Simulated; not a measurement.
**ZrN: uniaxial strain ε_zz = +5.96 %**

Start from ZrN in the rock salt structure (space group Fm-3m, No. 225; a = 4.5868 Å; relaxed with 0.1 eV smearing). Axes: x, y, z lie along the cube axes.

Modification: the cell is stretched by 5.96 % along z with no lateral relaxation; the atoms relax in the strained cell.

Calculations: Kohn–Sham DFT with the r2SCAN functional, run with PAW and 500 eV plane waves, scalar-relativistic without spin-orbit coupling, earlier PAW set. Settings: 22×22×22 k-points, 0.1 eV Fermi–Dirac smearing.

* **Volume per atom**: 12.78 Å³ (base 12.06 Å³)
* **Space group**: I4/mmm (No. 139) (base Fm-3m (No. 225))
* **Shortest interatomic distance**: 2.293 Å (base 2.293 Å)
* **Energy relative to the base (free energy F)**: +59 meV/atom
* **Pressure (mean of the normal stresses, compression positive)**: -11.8 GPa (base 0.0 GPa)
* **Band gap**: zero (base zero)
* **Stress (xx, yy, zz, yz, xz, xy; compression positive)**: (-6.1, -6.1, -23.2, 0.0, 0.0, 0.0) GPa

Final structure:

```xyz
2
Lattice="0.0000 2.2934 2.4301 2.2934 0.0000 2.4301 2.2934 2.2934 0.0000" Properties=species:S:1:pos:R:3 pbc="T T T"
N      0.0000     0.0000     0.0000
Zr     2.2934     2.2934     2.4301
```

No phonon test of stability was made. The final runs are not spin-polarised. An odd electron count without spin: ZrN.
